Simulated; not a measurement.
Start from HfO$_{2}$ in the fluorite structure (space group Fm-3m, No. 225).

```
CELL_PARAMETERS angstrom
      0.00000     2.52923     2.52923
      2.52923     0.00000     2.52923
      2.52923     2.52923     0.00000
ATOMIC_POSITIONS crystal
  Hf 0.00000 0.00000 0.00000
  O  0.25000 0.25000 0.25000
  O  0.75000 0.75000 0.75000
```

The other end (x = 1) is ZrO₂ in the fluorite structure (space group Fm-3m, No. 225): 10.98 Å³/atom, gap 3.89 eV; this end may not be an ambient phase.

Method: plane-wave PAW DFT at the r2SCAN level (unnamed code 500 eV), no spin-orbit coupling.

Zr replaces a fraction x of Hf; each row is one arrangement (x, atoms in the cell, starting space group or random), fully relaxed.

One change was made to it. Results:

```csv
quantity,base,after
"gap character (in this cell's own zone, which can be folded)",–,direct at Γ
deviation of the volume from the linear (Vegard-type) interpolation,–,0.0 %
band gap,4.30 eV,4.02 eV
```

Name the change that was made.
A. x(Zr) = 0.75, 12 atoms, P4/mmm
B. x(Zr) = 0.5, 12 atoms, I4_1/amd
C. x(Zr) = 0.75, 12 atoms, I4/mmm
D. x(Zr) = 0.25, 12 atoms, C2/m

B, x(Zr) = 0.5, 12 atoms, I4_1/amd. For comparison, the band gap in the other runs: x(Zr) = 0.25, 12 atoms, C2/m gives 4.11 eV; x(Zr) = 0.75, 12 atoms, I4/mmm gives 3.91 eV; x(Zr) = 0.75, 12 atoms, P4/mmm gives 3.87 eV.

These are small ordered cells, not random alloys; other orderings at the same x differ. With Hf present, leaving out spin-orbit coupling can change the band edges. Whether these cells are dynamically stable was not tested. This is not the structure that HfO2 has at room temperature and ambient pressure. This is not the structure that ZrO2 has at room temperature and ambient pressure. Labels are those of the standard path for the cell's own space group.
